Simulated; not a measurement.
**Response to strain in Li2Se**

The reference is Li2Se in the anti-fluorite structure (space group Fm-3m, No. 225; a = 6.006 Å). Axes: x, y, z lie along the cube axes.

Strains are applied to the cell and any free atomic positions relax; under biaxial strain the out-of-plane vector relaxes too.

Computed with PBE, PAW, 420 eV (no spin-orbit coupling).

Notes on the quantities. energy relative to the base: free energy F.

```json
[
 {"biaxial strain, plane normal [111], relaxed out of plane (%)": "-2.5", "energy relative to the base (meV/atom)": "6.0"},
 {"biaxial strain, plane normal [111], relaxed out of plane (%)": "-2.08", "energy relative to the base (meV/atom)": "4.1"},
 {"biaxial strain, plane normal [111], relaxed out of plane (%)": "-1.67", "energy relative to the base (meV/atom)": "2.6"},
 {"biaxial strain, plane normal [111], relaxed out of plane (%)": "-1.25", "energy relative to the base (meV/atom)": "1.4"},
 {"biaxial strain, plane normal [111], relaxed out of plane (%)": "-0.83", "energy relative to the base (meV/atom)": "0.6"},
 {"biaxial strain, plane normal [111], relaxed out of plane (%)": "-0.42", "energy relative to the base (meV/atom)": "?"},
 {"biaxial strain, plane normal [111], relaxed out of plane (%)": "0", "energy relative to the base (meV/atom)": "0.0"}
]
```

Problem. Fit ΔE = Aε² + Bε³ (ε in %) to the rows shown and predict the withheld row.

Solution. Least squares on the printed values gives A = 0.858 and B = -0.041 meV/atom (largest residual 0.0 meV/atom); this predicts 0.2 meV/atom, and the run gives 0.2 meV/atom, in agreement.

Stability against distortions was not tested.
